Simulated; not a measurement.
**Fe with two functionals, Fe → Cr**

The reference is Fe in the bcc (W type) structure (space group Im-3m, No. 229; a = 2.832 Å; ferromagnetic).

(Cell as relaxed with PBE.)

Levels (PAW, earlier PAW set): PBE (420 eV, spin-orbit coupling left out); r2SCAN (500 eV, without spin-orbit coupling).

Each level relaxes its own structure.

| base | PBE | r2SCAN |
|---|---|---|
| volume per atom | 11.35 Å³ | 11.76 Å³ |
| lattice parameter a | 5.351 bohr | 5.414 bohr |
| band gap | zero | zero |
| largest site moment | 2.22 μB | 2.79 μB |

Now apply this change: every Fe is replaced by Cr, then cell and atoms are relaxed.

```tsv
quantity	PBE	r2SCAN
lattice parameter a	5.382 bohr	5.350 bohr
magnetic state	non-magnetic	non-magnetic
```

PBE's lattice parameter a lies 0.032 bohr above r2SCAN's (0.6 %); the two agree on the magnetic state. Neither level is exact; r2SCAN is the comparison here, not a measurement.

Other magnetic orders, which the real material may have, were not ruled out. Whether these cells are dynamically stable was not tested. Starting moments died away, wholly or in part, for Fe → Cr; another magnetic solution may exist. Spin-polarised in the final run: PBE base and r2SCAN base; the other runs are not. Real Cr is antiferromagnetic at low temperature and ambient pressure, an order that this cell doesn't hold.
